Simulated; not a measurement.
A structure of (SrTiO3)2/(KTaO3)1 cubic perovskite (001) superlattice on KTaO3 (untilted, as the cell's symmetry holds it, where a distortion can lie lower) off equilibrium:

```yaml
crystal:
  lattice:
    - [4.02460, 0.00000, 0.00000]
    - [0.00000, 4.02460, 0.00000]
    - [0.00000, 0.00000, 11.76820]
  atoms:
    - { symbol: Sr, position: [0.00000, 0.00000, 0.00000] }
    - { symbol: O, position: [0.50000, 0.50000, 0.00000] }
    - { symbol: Ti, position: [0.50000, 0.50000, 0.16450] }
    - { symbol: O, position: [0.50000, 0.00000, 0.16450] }
    - { symbol: O, position: [0.00000, 0.50000, 0.16450] }
    - { symbol: Sr, position: [0.00000, 0.00000, 0.32901] }
    - { symbol: O, position: [0.50000, 0.50000, 0.32901] }
    - { symbol: Ti, position: [0.50000, 0.50000, 0.49351] }
    - { symbol: O, position: [0.50000, 0.00000, 0.49351] }
    - { symbol: O, position: [0.00000, 0.50000, 0.49351] }
    - { symbol: K, position: [0.00000, 0.00000, 0.66126] }
    - { symbol: O, position: [0.50000, 0.50000, 0.66126] }
    - { symbol: Ta, position: [0.50000, 0.50000, 0.83225] }
    - { symbol: O, position: [0.50000, 0.00000, 0.83225] }
    - { symbol: O, position: [0.00000, 0.50000, 0.83225] }
```

These are PBE (plane waves to 420 eV, PAW) values and carry that method's errors. Spin–orbit coupling is left out; the runs are not spin-polarised. Its k-point mesh 9×9×3, Fermi–Dirac width 0.05 eV.

Q: What forces act on the atoms (eV/Å, in the order given), and what is the pressure?

A: 
| atom | Fx | Fy | Fz |
|---|---|---|---|
| Sr1 | 0.000 | 0.000 | 0.772 |
| O2 | 0.000 | 0.000 | -0.691 |
| Ti3 | 0.000 | 0.000 | 2.417 |
| O4 | 0.000 | 0.000 | -0.641 |
| O5 | 0.000 | 0.000 | -0.641 |
| Sr6 | 0.000 | 0.000 | 1.043 |
| O7 | 0.000 | 0.000 | -1.558 |
| Ti8 | 0.000 | 0.000 | 0.926 |
| O9 | 0.000 | 0.000 | -0.698 |
| O10 | 0.000 | 0.000 | -0.698 |
| K11 | 0.000 | 0.000 | -0.785 |
| O12 | 0.000 | 0.000 | 2.661 |
| Ta13 | 0.000 | 0.000 | -4.287 |
| O14 | 0.000 | 0.000 | 1.090 |
| O15 | 0.000 | 0.000 | 1.090 |

Pressure: -2.07 GPa.
